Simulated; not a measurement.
AlP under load (space group R3m), PBEsol with spin-orbit coupling, rigid bands run with an electronic-structure code. Condition of this run: uniaxial stress along [111] of -2 GPa (compression positive) (the target of the relaxation). Band gap 1.39 eV, N_c = 1.75e19 cm⁻³ and N_v = 3.01e19 cm⁻³ at 300 K, conductivity masses of 0.335 mₑ (electrons) and 0.622 mₑ (holes). Take k_BT = 0.02585 eV.

### Question
A film of it is 2 nm thick. Estimate the confinement energies in an infinite well.

### Answer
ħ²π²/(2m t²) = 0.376 eV·nm²/(m/mₑ × t²) gives 281 meV for electrons and 151 meV for holes, so the gap would widen to about 1.82 eV. Finite barriers and nonparabolic bands lower this, and with several valleys or bands the heaviest mass along the normal sets the lowest level, not this average.

### Question
Find the intrinsic carrier density and the intrinsic Fermi level.

### Answer
n_i = √(N_c N_v) exp(−E_g/2k_BT) = 2.30e19 × exp(−1.39/(2 × 0.02585)) = 4.8e7 cm⁻³. The level lies (k_BT/2) ln(N_v/N_c) = 7 meV from mid-gap (positive towards the conduction band). Each 0.1 eV added to the gap lowers n_i by a factor of 6.9.

### Question
What built-in voltage has an abrupt junction with N_A = 1e16 and N_D = 1e17 cm⁻³, all dopants ionised?

### Answer
V_bi = E_g/e − (k_BT/e) ln(N_c N_v/(N_A N_D)) = 1.39 − 0.02585 × 13.17 = 1.05 V, for the computed gap.

Rigid bands with the computed gap, which PBEsol makes much too small: real AlP has a far lower intrinsic density and a higher built-in voltage. Masses take one relaxation time for all states.
